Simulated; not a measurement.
Starting structure for the (111)B surface of zinc-blende GaAs, As-terminated, NH2 on every top atom (bottom of the slab: 3 H on 4 bottom sites).

```xyz
47
Lattice="8.1256 0.0000 0.0000 -4.0628 7.0370 0.0000 0.0000 0.0000 31.0000" Properties=species:S:1:pos:R:3 pbc="T T T"
Ga     2.0314     1.1728     9.6645
Ga     6.0942     1.1728     9.6645
Ga     0.0000     4.6913     9.6645
Ga     4.0628     4.6913     9.6645
As     0.0000     2.3457    10.4938
As     4.0628     2.3457    10.4938
As    -2.0314     5.8641    10.4938
As     2.0314     5.8641    10.4938
Ga     0.0000     2.3457    12.9817
Ga     4.0628     2.3457    12.9817
Ga    -2.0314     5.8641    12.9817
Ga     2.0314     5.8641    12.9817
As     0.0000     0.0000    13.8110
As     4.0628     0.0000    13.8110
As    -2.0314     3.5185    13.8110
As     2.0314     3.5185    13.8110
Ga     0.0000     0.0000    16.2990
Ga     4.0628     0.0000    16.2990
Ga    -2.0314     3.5185    16.2990
Ga     2.0314     3.5185    16.2990
As     2.0314     1.1728    17.1283
As     6.0942     1.1728    17.1283
As     0.0000     4.6913    17.1283
As     4.0628     4.6913    17.1283
Ga     2.0314     1.1728    19.6162
Ga     6.0942     1.1728    19.6162
Ga     0.0000     4.6913    19.6162
Ga     4.0628     4.6913    19.6162
As     0.0000     2.3457    20.4455
As     4.0628     2.3457    20.4455
As    -2.0314     5.8641    20.4455
As     2.0314     5.8641    20.4455
H      2.0314     1.1728     8.0745
H      6.0942     1.1728     8.0745
H      0.0000     4.6913     8.0745
N      0.0000     2.3457    22.3455
H      0.8200     2.3457    22.9255
H     -0.8200     2.3457    22.9255
N      4.0628     2.3457    22.3455
H      4.8828     2.3457    22.9255
H      3.2428     2.3457    22.9255
N     -2.0314     5.8641    22.3455
H     -1.2114     5.8641    22.9255
H     -2.8514     5.8641    22.9255
N      2.0314     5.8641    22.3455
H      2.8514     5.8641    22.9255
H      1.2114     5.8641    22.9255
```

Calculation: PBE (plane waves to 420 eV, PAW).

Model: 47-atom slab, 14.9 Å thick at the start with caps and adatoms, 3x3x1 mesh, Fermi-Dirac 0.025 eV, dipole correction, 8 atoms held, the rest relaxed; no symmetry held; spin-polarised, no spin-orbit, no U. Held atoms (counted from 1): 9, 10, 11, 12, 13, 14, 15, 16.

Question: Which atoms move most when this structure relaxes, how far, and what energy is gained?

Answer: the energy falls by 1.67 eV. It is one candidate, not shown to be the stable structure of the face. The start has a mirror plane (x to −x) that the relaxation breaks, so the mirror image, in which the other H of each NH2 moves most, is an equally good answer. Moves over a fifth of the largest (Å, atoms counted from 1):

```json
[
 {"atom": "H38", "Δx": "0.23", "Δy": "0.76", "Δz": "-0.29"},
 {"atom": "H43", "Δx": "-0.20", "Δy": "0.76", "Δz": "-0.32"},
 {"atom": "H46", "Δx": "-0.27", "Δy": "0.73", "Δz": "-0.29"},
 {"atom": "H41", "Δx": "0.25", "Δy": "0.67", "Δz": "-0.28"},
 {"atom": "Ga4", "Δx": "0.00", "Δy": "0.00", "Δz": "0.58"},
 {"atom": "H40", "Δx": "0.01", "Δy": "-0.18", "Δz": "-0.26"},
 {"atom": "H47", "Δx": "-0.04", "Δy": "-0.11", "Δz": "-0.27"},
 {"atom": "H37", "Δx": "-0.04", "Δy": "-0.13", "Δz": "-0.23"},
 {"atom": "H44", "Δx": "0.07", "Δy": "-0.12", "Δz": "-0.24"},
 {"atom": "N39", "Δx": "-0.13", "Δy": "-0.20", "Δz": "-0.03"},
 {"atom": "N42", "Δx": "0.20", "Δy": "-0.12", "Δz": "-0.04"},
 {"atom": "N36", "Δx": "-0.17", "Δy": "-0.13", "Δz": "-0.02"},
 {"atom": "N45", "Δx": "0.11", "Δy": "-0.14", "Δz": "-0.03"}
]
```

Path of the relaxation:

| step | E − E_final (eV) |
|---|---|
| 1 | 1.671 |
| 3 | 0.851 |
| 6 | 0.087 |
| 8 | 0.081 |
| 11 | 0.078 |
| 13 | 0.049 |
| 17 | 0.009 |
| 19 | 0.000 |
